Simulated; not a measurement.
Response to strain in SnO

Consider SnO (space group P4/nmm, No. 129; a = 3.769 Å, c = 4.557 Å; layered, stacked along the Cartesian z axis; relaxed with 0.1 eV smearing). Axes: x, y, z lie along a, b, c of the conventional cell.

Strains are applied to the cell, with its other strains held at zero, and any free atomic positions relax. At this level the unstrained cell is a semimetal, its bands overlapping by about 0.5 eV, and its c axis is too short; real SnO is a semiconductor.

Calculations: PBEsol-D3(BJ), PAW, 420 eV (no spin-orbit coupling).

Notes on the quantities. largest internal atomic displacement: a dash stands for less than 0.01 Å; pressure: mean of the normal stresses, compression positive; energy relative to the base: free energy F.

```json
[
 {"case": "base", "largest internal atomic displacement": "–", "volume per atom": "16.18 Å³", "pressure": "0.0 GPa", "energy relative to the base": "0 meV/atom"},
 {"case": "uniaxial strain ε_zz = +0.60 %", "largest internal atomic displacement": "–", "volume per atom": "16.28 Å³", "pressure": "___", "energy relative to the base": "+0.1 meV/atom"},
 {"case": "uniaxial strain ε_zz = +1.20 %", "largest internal atomic displacement": "0.011 Å", "volume per atom": "16.37 Å³", "pressure": "-0.4 GPa", "energy relative to the base": "+0.4 meV/atom"},
 {"case": "uniaxial strain ε_zz = +1.80 %", "largest internal atomic displacement": "0.017 Å", "volume per atom": "16.47 Å³", "pressure": "-0.5 GPa", "energy relative to the base": "+1.0 meV/atom"},
 {"case": "uniaxial strain ε_zz = +2.40 %", "largest internal atomic displacement": "0.023 Å", "volume per atom": "16.57 Å³", "pressure": "-0.7 GPa", "energy relative to the base": "+1.6 meV/atom"},
 {"case": "uniaxial strain ε_zz = +3.00 %", "largest internal atomic displacement": "0.028 Å", "volume per atom": "16.66 Å³", "pressure": "-0.8 GPa", "energy relative to the base": "+2.5 meV/atom"}
]
```

Fill in the withheld entries from the trend.


- uniaxial strain ε_zz = +0.60 %, pressure: -0.2 GPa

No phonon test of stability was made. The final runs are not spin-polarised.
